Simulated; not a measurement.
System: Ta vacancy in Ta3N5 (Cmcm) (charge state -5). The step: a nearby Ta atom hops onto the vacant site; the atom moves 3.13 Å along (-0.48, -0.22, -0.11) of the unit cell; the moving atom starts with neighbours N at 1.96, N at 2.06, N at 2.07, 2 N at 2.09, N at 2.29 Å and ends with N at 1.96, N at 2.06, N at 2.07, 2 N at 2.09, N at 2.29 Å. DFT values are from the program (plane-wave PAW, 420 eV unless said) in a cell of 96 host sites, spin-restricted, static, with no finite-size correction. The charge state is imposed; whether it is stable for some Fermi level was not computed. Forms of the defect that were not tried may lie lower. The start lies 0.40 eV above the lowest site run (PBE). For the PBE band: the saddle point's order was not checked.

```tsv
Level	Forward barrier (eV)	Cost of the band or of the saddle's single point
CHGNet universal potential (has no charge state), its own band	2.84	-
PBE, the Γ point alone, band relaxed	3.97	roughly 110 core-minutes
PBE, a 2×2×2 k-point mesh shifted by half a step, same geometries	4.22	very roughly 9 core-minutes
```

The program is a first-principles code.
